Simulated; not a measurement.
Model: beta-cristobalite SiO2(100) with geminal silanols, 2x2 cell, lowest Si atoms H-capped and held; cell 10.3 x 10.3 Å; in-plane lattice constant set by hand; about 5 Å thick over the host's atoms, 20 atoms held. Computed with PBE-D3(BJ) (plane waves to 420 eV, PAW). Sampling: 1x1x1 k points. The slab states were run without spin polarisation. No spin-orbit coupling. A thicker slab, a larger cell or a denser mesh can move such energies by a tenth of an eV or more. All energies are electronic energies at 0 K, without vibrations. Each state was relaxed from one prepared geometry.

End state of this step: the surface fragment of SnMe4 exchanges a second ligand with a neighbouring O-H group. Atoms near the product:

```
atom     x (Å)   y (Å)  z (Å)
------  ------  ------  -----
Si(3)   -4.632   5.377  5.711
O(12)   -0.295   9.433  4.795
O(19)   -4.583   6.711  4.768
O(38)   -1.004  10.992  6.857
H(39)   -1.957  10.821  6.663
H(41)   -2.166   7.988  7.734
O(42)   -0.433   5.624  7.093
H(43)   -1.400   5.501  6.996
O(46)   -3.616  10.340  6.611
H(47)   -3.655   9.583  7.218
O(48)   -3.067   4.984  6.093
O(50)   -5.429   5.686  7.076
Sn(a0)   3.035   5.301  7.721
C(a5)   -2.900   7.812  8.529
H(a6)   -3.848   7.462  8.103
H(a7)   -2.511   7.030  9.190
H(a8)   -3.048   8.727  9.116
C(a9)    2.427   7.221  8.461
H(a10)   2.877   7.960  7.788
H(a11)   1.332   7.267  8.429
H(a12)   2.786   7.385  9.482
C(a13)   3.116   3.438  8.757
H(a14)   2.095   3.134  9.011
H(a15)   3.570   2.701  8.084
H(a16)   3.719   3.544  9.664
```

What energy does it take to move CH4 into the gas, one a cell, with the surface relaxed behind it, and what are its closest contacts before it leaves?

0.22 eV. Its closest contacts to the rest of the cell: H(a8)...H(47) 2.17 Å, H(41)...H(47) 2.24 Å, H(a6)...H(47) 2.31 Å.

Here SnMe4 is tetramethyltin. The cristobalite slab is an idealised model of a hydroxylated silica surface, not a relaxed bulk phase.
